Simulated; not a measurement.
# Mo2N: pressure series

Base system: Mo2N in the anti-anatase structure (space group I4_1/amd, No. 141; a = 4.2535 Å, c = 8.0281 Å).

Cell and atoms are relaxed at each pressure.

Calculations: unnamed code, PBE, PAW, cutoff 420 eV, no SOC, earlier PAW set.

Notes on the quantities. enthalpy: H = E + PV relative to the base's energy.

```csv
change,shortest interatomic distance,density,c/a ratio,enthalpy
base,2.094 Å,9.42 g/cm³,1.887,–
pressure −2 GPa,2.097 Å,9.35 g/cm³,1.890,-0.15 eV/atom
pressure −1 GPa,2.095 Å,9.38 g/cm³,1.889,-0.08 eV/atom
pressure 3 GPa,2.088 Å,…,1.884,+0.23 eV/atom
pressure 7 GPa,…,…,1.879,+0.52 eV/atom
pressure 15 GPa,2.068 Å,9.86 g/cm³,1.871,+1.11 eV/atom
pressure 30 GPa,2.046 Å,10.25 g/cm³,1.859,+2.17 eV/atom
pressure 50 GPa,2.021 Å,10.70 g/cm³,1.847,+3.52 eV/atom
pressure 75 GPa,1.995 Å,11.20 g/cm³,1.837,+5.15 eV/atom
pressure 100 GPa,…,11.65 g/cm³,1.829,+6.70 eV/atom
```

Problem. Complete the table.

Solution. 
- pressure 3 GPa, density: 9.51 g/cm³
- pressure 7 GPa, shortest interatomic distance: 2.081 Å
- pressure 7 GPa, density: 9.63 g/cm³
- pressure 100 GPa, shortest interatomic distance: 1.973 Å

Load acts through the strain it causes; cell and atoms are relaxed under it. Stability against distortions was not tested. Competing high-pressure phases were not computed. The final runs are not spin-polarised.
